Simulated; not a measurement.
System: N vacancy in BN (P6_3mc) (charge state +1). Calculation: PBE, PAW (plane waves to 420 eV).

Cell of 128 host sites held at the relaxed PBE lattice; the Γ point alone; Fermi-Dirac width 0.01 eV, spin-restricted; finite-size errors left in. Static, classical nuclei. The host's phase is taken as given; its stability against other phases was not computed. The charge state is imposed; whether it is stable for some Fermi level was not computed. Forms of the defect that were not tried may lie lower.

Barriers: single points on a 2×2×2 k-point mesh shifted by half a step along c at the bands' geometries (they differ from the bands' own by up to 0.09 eV, and are uncertain by about as much).

Relaxed starting cell (atoms counted from 1):

```
B64N63
1.0
   10.21835     0.00000     0.00000
   -5.10917     8.84935     0.00000
    0.00000     0.00000     8.44899
B N
64 63
Direct
  0.16664   0.08306   0.51309
  0.16663   0.08305   0.00166
  0.16712   0.33333   0.50037
  0.16726   0.33390   0.00026
  0.16684   0.58315   0.50017
  0.16695   0.58320   0.99962
  0.16711   0.83325   0.50039
  0.16726   0.83281   0.00025
  0.41642   0.08257   0.50038
  0.41686   0.08242   0.00025
  0.41643   0.33332   0.50038
  0.41686   0.33390   0.00026
  0.41673   0.58325   0.49995
  0.41684   0.58347   0.99967
  0.41673   0.83295   0.49995
  0.41684   0.83284   0.99967
  0.66653   0.08284   0.50017
  0.66648   0.08273   0.99963
  0.66657   0.33301   0.50010
  0.66673   0.33310   0.99949
  0.66653   0.58315   0.50018
  0.66646   0.58320   0.99962
  0.66643   0.83295   0.49995
  0.66621   0.83284   0.99967
  0.91636   0.08257   0.50038
  0.91578   0.08242   0.00026
  0.91666   0.33302   0.50010
  0.91658   0.33310   0.99949
  0.91666   0.58311   0.50010
  0.91657   0.58293   0.99949
  0.91635   0.83325   0.50038
  0.91576   0.83281   0.00025
  0.07877   0.17096   0.24668
  0.08308   0.16660   0.75207
  0.08249   0.41676   0.24914
  0.08309   0.41641   0.74999
  0.08247   0.66518   0.24913
  0.08309   0.66613   0.74999
  0.07868   0.90715   0.24662
  0.08308   0.91595   0.75208
  0.34242   0.17096   0.24667
  0.33374   0.16660   0.75208
  0.33340   0.41659   0.24935
  0.33336   0.41651   0.75024
  0.33345   0.66647   0.24960
  0.33329   0.66637   0.74982
  0.33340   0.91628   0.24934
  0.33336   0.91632   0.75024
  0.58448   0.16720   0.24914
  0.58354   0.16659   0.74998
  0.58448   0.41675   0.24914
  0.58354   0.41641   0.74998
  0.58322   0.66646   0.24960
  0.58330   0.66638   0.74982
  0.58322   0.91623   0.24961
  0.58330   0.91639   0.74982
  0.83293   0.16720   0.24914
  0.83326   0.16659   0.74999
  0.83329   0.41637   0.24950
  0.83330   0.41638   0.74982
  0.83291   0.66517   0.24913
  0.83326   0.66613   0.74999
  0.83309   0.91628   0.24934
  0.83317   0.91632   0.75024
  0.16663   0.08304   0.81437
  0.16705   0.33138   0.31258
  0.16643   0.33261   0.81244
  0.16680   0.58314   0.31221
  0.16659   0.58302   0.81209
  0.16704   0.83515   0.31258
  0.16642   0.83328   0.81243
  0.41452   0.08264   0.31259
  0.41640   0.08325   0.81243
  0.41454   0.33137   0.31259
  0.41640   0.33261   0.81244
  0.41645   0.58269   0.31204
  0.41658   0.58294   0.81211
  0.41645   0.83323   0.31204
  0.41657   0.83310   0.81211
  0.66655   0.08288   0.31221
  0.66665   0.08309   0.81209
  0.66650   0.33298   0.31196
  0.66663   0.33304   0.81207
  0.66655   0.58313   0.31221
  0.66665   0.58302   0.81209
  0.66700   0.83323   0.31204
  0.66674   0.83310   0.81211
  0.91833   0.08264   0.31259
  0.91707   0.08325   0.81243
  0.91670   0.33299   0.31196
  0.91663   0.33305   0.81207
  0.91669   0.58317   0.31196
  0.91663   0.58305   0.81207
  0.91832   0.83514   0.31258
  0.91707   0.83328   0.81244
  0.08339   0.16629   0.06445
  0.08379   0.16591   0.56116
  0.08336   0.41641   0.06224
  0.08340   0.41612   0.56205
  0.08335   0.66640   0.06223
  0.08339   0.66674   0.56205
  0.08337   0.91653   0.06444
  0.08378   0.91736   0.56115
  0.33312   0.16629   0.06444
  0.33233   0.16590   0.56116
  0.33334   0.41646   0.06214
  0.33322   0.41622   0.56214
  0.33334   0.66640   0.06203
  0.33331   0.66639   0.56204
  0.33334   0.91634   0.06214
  0.33321   0.91646   0.56214
  0.58327   0.16632   0.06223
  0.58293   0.16628   0.56205
  0.58327   0.41641   0.06224
  0.58294   0.41612   0.56205
  0.58327   0.66640   0.06203
  0.58329   0.66639   0.56204
  0.58327   0.91634   0.06203
  0.58329   0.91637   0.56204
  0.83327   0.16632   0.06224
  0.83356   0.16628   0.56205
  0.83330   0.41638   0.06203
  0.83330   0.41638   0.56202
  0.83326   0.66640   0.06223
  0.83356   0.66674   0.56205
  0.83322   0.91634   0.06214
  0.83346   0.91646   0.56214
```
Cell charge +1.

End state 1 differs by these moves (Å; atoms that move under 0.08 Å are left out):

```
atom  element     Δx     Δy     Δz
----  -------  -----  -----  -----
1           B   0.00   0.00  -0.11
3           B   0.00   0.00   0.11
33          B   0.07  -0.12   0.00
41          B  -0.07  -0.04   0.02
43          B   0.07   0.04  -0.02
66          N   1.26  -2.18   0.00
```

Question: Predict the forward and backward barriers to end state 1 from PBE, PAW.

Answer: forward 6.60 eV, backward 6.60 eV; at the saddle point atom 66 has neighbours B at 1.45, B at 1.71, B at 1.76, B at 2.05, B at 2.10; N at 2.11 Å. The check of the saddle point's order was inconclusive.

End state 2 differs by these moves (Å; atoms that move under 0.08 Å are left out):

| atom | element | Δx | Δy | Δz |
|---|---|---|---|---|
| 1 | B | 0.00 | 0.08 | -0.14 |
| 7 | B | 0.07 | -0.04 | -0.03 |
| 31 | B | -0.07 | -0.04 | -0.03 |
| 39 | B | 0.00 | 0.08 | 0.04 |
| 40 | B | 0.00 | 0.00 | 0.09 |
| 103 | N | 0.00 | 1.46 | -2.08 |

Question: Estimate the forward and backward barriers to end state 2 that PBE, PAW returns for this input.

Answer: forward 7.01 eV, backward 7.01 eV; at the saddle point atom 103 has neighbours B at 1.35, B at 1.49, B at 2.05, B at 2.07 Å. The program found a first-order saddle point.
